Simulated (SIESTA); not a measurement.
# Input and output of a self-consistent single point for K2S (Fm-3m, 3 atoms in the cell) (SIESTA)

Method: SIESTA with GGA PBE, numerical atomic orbitals DZP, PseudoDojo PBE standard norm-conserving potentials (rewritten from UPF to PSML).

This input was run:

```
# files in the folder: K.psml S.psml (PseudoDojo PBE standard)
SystemName  K2S
SystemLabel K2S

NumberOfAtoms                3
NumberOfSpecies              2
%block ChemicalSpeciesLabel
  1 19 K
  2 16 S
%endblock ChemicalSpeciesLabel
LatticeConstant              5.371892 Ang
%block LatticeVectors
     0.000000000    0.707106733    0.707106733
     0.707106733    0.000000000    0.707106733
     0.707106733    0.707106733    0.000000000
%endblock LatticeVectors
AtomicCoordinatesFormat      Ang
%block AtomicCoordinatesAndAtomicSpecies
     5.697751500    5.697751500    5.697751500  1
     1.899250500    1.899250500    1.899250500  1
     0.000000000    0.000000000    0.000000000  2
%endblock AtomicCoordinatesAndAtomicSpecies

XC.functional                GGA
XC.authors                   PBE
PAO.BasisSize                DZP
PAO.EnergyShift              0.01 Ry
MeshCutoff                   300 Ry
%block kgrid.MonkhorstPack
    5   0   0  0.0
    0   5   0  0.0
    0   0   5  0.0
%endblock kgrid.MonkhorstPack
OccupationFunction           FD
ElectronicTemperature        116.05 K

MaxSCFIterations             150
SCF.Mixer.Method             Pulay
SCF.Mixer.Weight             0.25
SCF.Mixer.History            8
SCF.DM.Tolerance             1.0E-05
Diag.ParallelOverK           true
WriteForces                  true
```

Output (repeated stretches shortened):

```
reinit: Reading from file input.fdf

reinit: System Name: K2S
reinit: System Label: K2S

coor:   Atomic-coordinates input format  =     Cartesian coordinates
coor:                                          (in Angstroms)

siesta: Atomic coordinates (Bohr) and species
siesta:     10.76719  10.76719  10.76719  1        1
siesta:      3.58906   3.58906   3.58906  1        2
siesta:      0.00000   0.00000   0.00000  2        3

siesta: System type = bulk

initatomlists: Number of atoms, orbitals, and projectors:      3    31    54

siesta: ******************** Simulation parameters ****************************
redata: Spin configuration                          = none
redata: Time-Reversal Symmetry                      = T
redata: Number of Atomic Species                    =        2
redata: Mesh Cutoff                                 =   300.0000 Ry
redata: Net charge of the system                    =     0.0000 |e|
redata: Min. number of SCF Iter                     =        0
redata: Max. number of SCF Iter                     =      150
redata: SCF convergence failure will abort job
redata: SCF mix quantity                            = Hamiltonian
redata: Mix DM or H after convergence               =   F
redata: Recompute H after scf cycle                 =   F
redata: Mix DM in first SCF step                    =   T
redata: No kicks to SCF
redata: DM Mixing Weight for Kicks                  =     0.5000
redata: Require Harris convergence for SCF          =   F
redata: Harris energy tolerance for SCF             =     0.000100 eV
redata: Require DM convergence for SCF              =   T
redata: DM tolerance for SCF                        =     0.000010
redata: Require EDM convergence for SCF             =   F
redata: EDM tolerance for SCF                       =     0.001000 eV
redata: Require H convergence for SCF               =   T
redata: Hamiltonian tolerance for SCF               =     0.001000 eV
redata: Require (free) Energy convergence for SCF   =   F
redata: (free) Energy tolerance for SCF             =     0.000100 eV
redata: Using DFT-D3 dispersion                     =   F
redata: Using Saved Data (generic)                  =   F
redata: Method of Calculation                       = Diagonalization
redata: Electronic Temperature                      =   116.0500 K
redata: Number of TDED substeps                     =        3
redata: Dynamics option                             = Single-point calculation
redata: Save all siesta data in one NC              =   F
redata: ***********************************************************************

%block SCF.Mixers
  Pulay
%endblock SCF.Mixers

%block SCF.Mixer.Pulay
  # Mixing method
  method pulay
  variant stable

  # Mixing options
  weight 0.2500
  weight.linear 0.2500
  history 8
%endblock SCF.Mixer.Pulay

DM_history_depth set to one: no extrapolation allowed by default for geometry relaxation
Size of DM history Fstack: 1
Total number of electrons:    24.000000
Total ionic charge:    24.000000

* ProcessorY, Blocksize:    1  32

* Orbital distribution balance (max,min):    31    31

 Kpoints in:           75 . Kpoints trimmed:           63

siesta: k-grid: Number of k-points = 63
siesta: k-points from Monkhorst-Pack grid
siesta: k-cutoff (effective) =    13.430 Ang
siesta: k-point supercell and displacements
siesta: k-grid:     5     0     0      0.000
siesta: k-grid:     0     5     0      0.000
siesta: k-grid:     0     0     5      0.000

diag: Algorithm                                     = D&C
diag: Parallel over k                               =   F
diag: Use parallel 2D distribution                  =   F
diag: Parallel block-size                           = 32
diag: Parallel distribution                         =     1 x     1
diag: Used triangular part                          = Lower
diag: Absolute tolerance                            =  0.100E-15
diag: Orthogonalization factor                      =  0.100E-05
diag: Memory factor                                 =  1.0000

superc: Internal auxiliary supercell:     5 x     5 x     5  =     125
superc: Number of atoms, orbitals, and projectors:    375   3875   6750

                        Single-point calculation

superc: Internal auxiliary supercell:     5 x     5 x     5  =     125
superc: Number of atoms, orbitals, and projectors:    375   3875   6750

outcell: Unit cell vectors (Ang):
        0.000000    3.798501    3.798501
        3.798501    0.000000    3.798501
        3.798501    3.798501    0.000000

outcell: Cell vector modules (Ang)   :    5.371892    5.371892    5.371892
outcell: Cell angles (23,13,12) (deg):     60.0000     60.0000     60.0000
outcell: Cell volume (Ang**3)        :    109.6142
new_DM -- step:     1
Initializing Density Matrix...

Attempting to read DM from file... Failed...
DM filled with atomic data:

InitMesh: MESH = 48 x 48 x 48 = 110592
InitMesh: Mesh cutoff (required, used) =   300.000   330.995 Ry

stepf: Fermi-Dirac step function

        iscf     Eharris(eV)        E_KS(eV)     FreeEng(eV)     dDmax    Ef(eV) dHmax(eV)
   scf:    1    -1932.358423    -1934.594337    -1934.594337  0.563754 -5.379023  6.179490
   scf:    2    -1936.787040    -1935.853932    -1935.853932  0.100587 -4.224527  2.283980
   scf:    3    -1936.174241    -1936.098229    -1936.098229  0.052987 -4.901818  0.517411
   scf:    4    -1936.076871    -1936.097340    -1936.097340  0.031471 -4.364232  0.602023
   scf:    5    -1936.115623    -1936.107760    -1936.107760  0.007977 -4.379072  0.267407
   scf:    6    -1936.111324    -1936.110293    -1936.110293  0.006707 -4.387861  0.009769
   scf:    7    -1936.110294    -1936.110294    -1936.110294  0.000405 -4.381547  0.009371
   scf:    8    -1936.110298    -1936.110297    -1936.110297  0.000252 -4.382717  0.000231
   scf:    9    -1936.110297    -1936.110297    -1936.110297  0.000003 -4.382754  0.000173

SCF Convergence by DM+H criterion
max |DM_out - DM_in|         :     0.0000026176
max |H_out - H_in|      (eV) :     0.0001725670
SCF cycle converged after 9 iterations

Using DM_out to compute the final energy and forces

siesta: E_KS(eV) =            -1936.1103

siesta: E_KS - E_eggbox =     -1936.1103

siesta: Atomic forces (eV/Ang):
     1   -0.000013   -0.000013   -0.000013
     2    0.000013    0.000013    0.000013
     3    0.000000    0.000000    0.000000
   Tot    0.000000    0.000000    0.000000
   Max    0.000013
   Res    0.000011    sqrt( Sum f_i^2 / 3N )
   Max    0.000013    constrained

Stress tensor Voigt[x,y,z,yz,xz,xy] (kbar):       13.47       13.47       13.47       -0.00       -0.00       -0.00
(Free)E + p*V (eV/cell)    -1937.0320
Target enthalpy (eV/cell)    -1936.1103

siesta: Program's energy decomposition (eV):
siesta: Ebs     =      -431.105394
siesta: Eions   =      3628.512987
siesta: Ena     =      1167.520038
siesta: Ekin    =       664.706451
siesta: Enl     =       270.287354
siesta: Eso     =         0.000000
siesta: Edftu   =         0.000000
siesta: DEna    =        23.316815
siesta: DUscf   =         1.097773
siesta: DUext   =         0.000000
siesta: Ex      =      -403.118484
siesta: Ec      =       -31.407257
siesta: Exc     =      -434.525741
siesta: Eharris =     -1936.110297
siesta: Etot    =     -1936.110297
siesta: FreeEng =     -1936.110297

siesta: Stress tensor (static) (eV/Ang**3):
siesta:     0.008408   -0.000003   -0.000003
siesta:    -0.000003    0.008408   -0.000003
siesta:    -0.000003   -0.000003    0.008408

siesta: Cell volume =        109.614178 Ang**3

siesta: Pressure (static):
siesta:                Solid            Molecule  Units
siesta:          -0.00009158         -0.00009158  Ry/Bohr**3
siesta:          -0.00840849         -0.00840803  eV/Ang**3
siesta:         -13.47188579        -13.47115442  kBar
```

The run converged in 9 iterations.

The starting cell comes from a database of computed structures (which also holds hypothetical and non-ambient phases and stackings), without a prior relaxation at this level. Its lattice was rescaled by a random factor within 2.5 % of one. Values carry the incompleteness of an atom-centred basis.
